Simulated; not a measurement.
LiF (rock salt), cut as cuboid of 4 by 4 by 2 atoms, bare {100} faces

Level of theory: PBE (plane waves to 420 eV, PAW).

k-points: zone centre alone; occupations: Fermi-Dirac, 0.020 eV; spin polarisation not allowed. No spin-orbit coupling.

 The relaxation kept the symmetry of its start, so a lower minimum of less symmetry isn't excluded.

Levels round the gap, from the highest filled one. The participation number counts the atoms that a level spreads over, the last column its weight on the outer atoms (only a part of the 32, though in a piece two atoms thick every atom lies on a face). Levels 87 and 88 lie above the vacuum level: they are unbound, and their energies depend on the size of the box.

```csv
level,E (eV),participation number,weight
"filled, level 73",-0.29,9,0.90
"filled, level 74",-0.29,9,0.90
"filled, level 75",-0.25,11,0.92
"filled, level 76",-0.24,13,0.94
"filled, level 77",-0.10,7,0.96
"filled, level 78",-0.08,6,0.98
"filled, level 79",0.00,7,0.85
"filled, level 80",0.00,7,0.85
"empty, level 81",6.52,27,0.89
"empty, level 82",6.89,18,0.97
"empty, level 83",6.89,18,0.97
"empty, level 84",7.12,16,0.86
"empty, level 85",7.38,23,1.00
"empty, level 86",7.41,21,0.86
"empty, level 87",7.49,25,0.73
"empty, level 88",7.70,26,0.94
```
